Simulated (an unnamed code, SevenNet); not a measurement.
For MoSi2 (P6₂22, No. 180, 9 atoms in the cell; start mp-8938; a measured phase of this formula has another space group), the machine-learned potential SevenNet-l3i5 (trained on PBE and PBE+U data) gives:

- lattice parameter a: 4.618 Å
- c axis length: 6.608 Å
- enthalpy of formation: -0.480 eV/atom

**Question.** What does r²SCAN in the unnamed code (PAW) give for the same quantities?

**Answer.** 
- lattice constant a: 4.584 Å (shrinks by 0.7 %)
- lattice parameter c: 6.577 Å (decreases by 0.5 %)
- formation enthalpy: -0.441 eV/atom (moves by +0.039 eV/atom)

Changes are worked out from the printed values.

Unless a cell is named, each level is at its own relaxed cell (SevenNet-l3i5 13.56, r²SCAN 13.30 Å³/atom).

Caveats: the relaxation could not lower the start's symmetry, so the cell can be a saddle point above a distorted one (SevenNet-l3i5, r²SCAN). The unnamed code's density-functional and Hartree–Fock values are scalar-relativistic unless marked +SOC, with PAW data made under PBE.

A start named mp-… is a Materials Project structure, which need not be a measured phase.

The unnamed code is a program for electronic structure.
